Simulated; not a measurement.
An input (PBEsol (PAW, no spin-orbit coupling)):

Input:
```yaml
crystal:
  lattice:
    - [0, 4.6646144144, 4.6646144144]
    - [4.6646144144, 0, 4.6646144144]
    - [4.6646144144, 4.6646144144, 0]
  atoms:
    - { symbol: Rb, position: [0.75, 0.75, 0.75] }
    - { symbol: Rb, position: [0.25, 0.25, 0.25] }
    - { symbol: Tl, position: [0.5, 0.5, 0.5] }
    - { symbol: Tl, position: [0, 0, 0] }
    - { symbol: F, position: [0.769827867, 0.230172133, 0.230172133] }
    - { symbol: F, position: [0.230172133, 0.769827867, 0.769827867] }
    - { symbol: F, position: [0.230172133, 0.769827867, 0.230172133] }
    - { symbol: F, position: [0.769827867, 0.230172133, 0.769827867] }
    - { symbol: F, position: [0.230172133, 0.230172133, 0.769827867] }
    - { symbol: F, position: [0.769827867, 0.769827867, 0.230172133] }
basis: { ecutwfc: 420, ecutrho_ratio: 4, xc_grid: 2, fft_grid_basis: typed }
kpoints: { mp_grid: { grid: [6, 6, 6] } }
hamiltonian:
  xc: pbesol
  dispersion: none
  pseudopotentials: { kind: paw }
scf: { occupations: { method: fermi_dirac, width: 0.05 }, convergence: { dr2_threshold: 0.000000001 } }
relax: { f_tol: 0.005, max_steps: 50 }
output: { forces: true, stress: true }
checkpoint: { write: state.ck, write_every: 1000 }
```

Problem. Which symmetry and how many k-points will the program report, and about how many plane waves at Γ?

Solution. Space group Fm-3m (ITA 225) with 48 operations, k-points 16 of 216, and 3943 plane waves at Γ.

Problem. And the final pressure?

Solution. 1.52 GPa (compression positive).

The cells carry an imposed strain or load. Stability against distortions was not tested. The cell was made from RbTlF₃ (space group Fm-3m, No. 225; a cell from a computed database, its experimental status unchecked) by this change: isotropic strain −1.29 %.
